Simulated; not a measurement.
F on the 1x1 (100) surface of rock-salt TiC (cut with top plane C + Ti), one in a 2x2 cell: adsorption energies (eV for each) against ½ F2(g) (plane waves, PAW). Structures relaxed with PBE; the other functionals are single points on them, with slab and gas at the same level. No dispersion, zero-point or thermal terms. Rows are starts at which the adsorbate stayed; left out, since it moved away, changed or didn't bind there, or the run didn't converge: bridge C-Ti (span 2.2 Å).

Slab: 33 atoms, 6.6 Å thick at the start under the adsorbate (thin: gaps and levels are the slab's own); k 5x5x1, smearing 0.1 eV, dipole-corrected; 16 atoms held, the rest relaxed; each run with such symmetry as its start has; no spin, no spin-orbit, no U, no dispersion correction.

| site | PBE | RPBE | r2SCAN |
|---|---|---|---|
| top C | -1.61 | -1.46 | -1.67 |
| top Ti | -2.83 | -2.74 | -3.08 |
| hollow C-C-Ti-Ti | -2.28 | -2.11 | -2.50 |

RPBE moves the energies by 0.14 eV on average against PBE and puts 'top Ti' lowest, as PBE does. r2SCAN moves the energies by -0.17 eV on average against PBE and puts 'top Ti' lowest, as PBE does.

The program is an electronic-structure code.
